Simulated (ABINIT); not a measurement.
**Input and output of a self-consistent single point for Bi3Au (Pm-3m, 4 atoms in the cell) (ABINIT)**

Computed with PBEsol, norm-conserving pseudopotentials (PseudoDojo nc-sr-04 PBEsol standard) (plane waves; ABINIT).

This input was run:

```
# Bi3Au, PseudoDojo nc-sr-04 PBEsol standard
pp_dirpath "./"
pseudos "Bi.upf, Au.upf"
acell 4.8264100000 4.8264100000 4.8264100000 Angstrom
rprim
         1.0000000000    0.0000000000    0.0000000000
         0.0000000000    1.0000000000    0.0000000000
         0.0000000000    0.0000000000    1.0000000000
natom 4
ntypat 2
znucl 83 79
typat 1 1 1 2
xred
         0.0000000000    0.5000000000    0.5000000000
         0.5000000000    0.0000000000    0.5000000000
         0.5000000000    0.5000000000    0.0000000000
         0.0000000000    0.0000000000    0.0000000000
ecut 1034 eV
occopt 3
tsmear 0.00367493
nband 41
kptopt 1
ngkpt 5 5 5
nshiftk 1
shiftk 0 0 0
nstep 60
tolvrs 1.0e-10
prtwf 0
prtden 0
enunit 1
```

Log, with long lists cut:

```
 Symmetries : space group Pm -3 m (#221); Bravais cP (primitive cubic)

 -outvars: echo values of preprocessed input variables --------
            acell      9.1205931050E+00  9.1205931050E+00  9.1205931050E+00 Bohr
             ecut      3.79988025E+01 Hartree
           enunit           1
              ixc     -116133
         kptrlatt        5    0    0      0    5    0      0    0    5
          kptrlen      4.56029655E+01
            natom           4
            nband          41
            ngfft          54      54      54
             nkpt          10
            nstep          60
             nsym          48
           ntypat           2
           occopt           3
          spgroup         221
           tolvrs      1.00000000E-10
           tsmear      3.67493000E-03 Hartree
            typat      1  1  1  2
             xred      0.0000000000E+00  5.0000000000E-01  5.0000000000E-01
                       5.0000000000E-01  0.0000000000E+00  5.0000000000E-01
                       5.0000000000E-01  5.0000000000E-01  0.0000000000E+00
                       0.0000000000E+00  0.0000000000E+00  0.0000000000E+00
            znucl       83.00000   79.00000

== DATASET  1 ==================================================================

 Real(R)+Recip(G) space primitive vectors, cartesian coordinates (Bohr,Bohr^-1):
 R(1)=  9.1205931  0.0000000  0.0000000  G(1)=  0.1096420  0.0000000  0.0000000
 R(2)=  0.0000000  9.1205931  0.0000000  G(2)=  0.0000000  0.1096420  0.0000000
 R(3)=  0.0000000  0.0000000  9.1205931  G(3)=  0.0000000  0.0000000  0.1096420
 Unit cell volume ucvol=  7.5869853E+02 bohr^3
 Angles (23,13,12)=  9.00000000E+01  9.00000000E+01  9.00000000E+01 degrees

 getcut: wavevector=  0.0000  0.0000  0.0000  ngfft=  54  54  54
         ecut(hartree)=     37.999   => boxcut(ratio)=   2.13364

12 -116133 3 -1 1474                          pspcod,pspxc,lmax,lloc,mmax
     nproj     2     2     2     2

12 -116133 3 -1 1340                          pspcod,pspxc,lmax,lloc,mmax
     nproj     2     2     2     1

   1.03362119E+04                                ecore*ucvol(ha*bohr**3)

_setup2: Arith. and geom. avg. npw (full set) are    8488.856    8488.839

--- !BeginCycle
solver: {iscf: 7, nstep: 60, nline: 4, wfoptalg: 0, }
tolerances: {tolvrs: 1.00E-10, }
...

     iter   Etot(hartree)      deltaE(h)  residm     vres2
 ETOT  1  -392.21100613409    -3.922E+02 8.506E-02 1.851E+02
 ETOT  2  -392.38506700131    -1.741E-01 6.251E-03 4.202E+02
 ETOT  3  -392.43835880402    -5.329E-02 1.712E-03 1.175E+01
 ETOT  4  -392.43954635177    -1.188E-03 6.436E-04 2.222E-01
 ETOT  5  -392.43957945030    -3.310E-05 1.025E-03 1.907E-02
 ETOT  6  -392.43958157108    -2.121E-06 1.352E-04 4.527E-04
 ETOT  7  -392.43958162366    -5.258E-08 2.691E-04 9.783E-05
 ETOT  8  -392.43958163451    -1.085E-08 5.039E-05 1.785E-06
 ETOT  9  -392.43958163470    -1.934E-10 6.610E-05 1.431E-08
 ETOT 10  -392.43958163469     1.125E-11 4.684E-05 2.037E-10
 ETOT 11  -392.43958163469     5.343E-12 1.582E-05 9.101E-13

 At SCF step   11       vres2   =  9.10E-13 < tolvrs=  1.00E-10 =>converged.

 Cartesian components of stress tensor (hartree/bohr^3)
  sigma(1 1)=  1.05849111E-04  sigma(3 2)=  0.00000000E+00
  sigma(2 2)=  1.05849111E-04  sigma(3 1)=  0.00000000E+00
  sigma(3 3)=  1.05849111E-04  sigma(2 1)=  0.00000000E+00

 ----iterations are completed or convergence reached----

 reduced coordinates (array xred) for    4 atoms
       0.000000000000      0.500000000000      0.500000000000
       0.500000000000      0.000000000000      0.500000000000
       0.500000000000      0.500000000000      0.000000000000
       0.000000000000      0.000000000000      0.000000000000
 cartesian forces (eV/Angstrom) at end:
    1     -0.00000000000000    -0.00000000000000    -0.00000000000000
    2     -0.00000000000000    -0.00000000000000    -0.00000000000000
    3     -0.00000000000000    -0.00000000000000    -0.00000000000000
    4     -0.00000000000000    -0.00000000000000    -0.00000000000000
 frms,max,avg= 0.0000000E+00 0.0000000E+00   0.000E+00  0.000E+00  0.000E+00 e/A
 length scales=  9.120593105021  9.120593105021  9.120593105021 bohr
              =  4.826410000000  4.826410000000  4.826410000000 angstroms
 Fermi (or HOMO) energy (eV) =   7.00648   Average Vxc (eV)= -11.17122
 Eigenvalues (   eV  ) for nkpt=  10  k points:
 kpt#   1, nband= 41, wtk=  0.00800, kpt=  0.0000  0.0000  0.0000 (reduced coord)
 -98.27066  -49.56438  -49.56438  -49.56438  -16.14331  -16.14331  -16.14331  -16.10375
 -16.05393  -16.05393  -15.97436  -15.97436  -15.97436  -15.92813  -15.92813  -15.89441
 -15.85331  -15.85331  -15.85331   -6.45544   -2.47720   -2.47720    3.00206    3.00206
   3.00206    3.38475    3.38475    3.38475    3.49874    3.49874    5.07566    7.84171
   7.84171    7.84171    9.61871    9.61871    9.61871   12.43931   13.27891   13.27896
  13.99548
 prteigrs : prtvol=0 or 1, do not print more k-points.

--- !EnergyTerms
comment             : Components of total free energy in Hartree
kinetic             :  1.59673905986126E+02
hartree             :  8.06070846310662E+01
xc                  : -8.87501773939599E+01
Ewald energy        : -2.58862336083633E+02
psp_core            :  1.36236086781727E+01
local_psp           : -2.55100677657407E+02
non_local_psp       : -4.36277532484518E+01
internal            : -3.92436345088087E+02
'-kT*entropy'       : -3.23654659977211E-03
total_energy        : -3.92439581634687E+02
total_energy_eV     : -1.06788240977193E+04
band_energy         : -3.38333065556709E+01
...

-Cartesian components of stress tensor (GPa)         [Pressure= -3.1142E+00 GPa]
- sigma(1 1)=  3.11418782E+00  sigma(3 2)=  0.00000000E+00
- sigma(2 2)=  3.11418782E+00  sigma(3 1)=  0.00000000E+00
- sigma(3 3)=  3.11418782E+00  sigma(2 1)=  0.00000000E+00

 Calculation completed.
```

The run converged in 11 iterations.

The starting cell comes from a database of computed structures (which also holds hypothetical and non-ambient phases and stackings), without a prior relaxation at this level. With a pressure of about -3 GPa the cell is away from its equilibrium volume at this level.

Cost on one core of a shared machine: roughly 3 min.
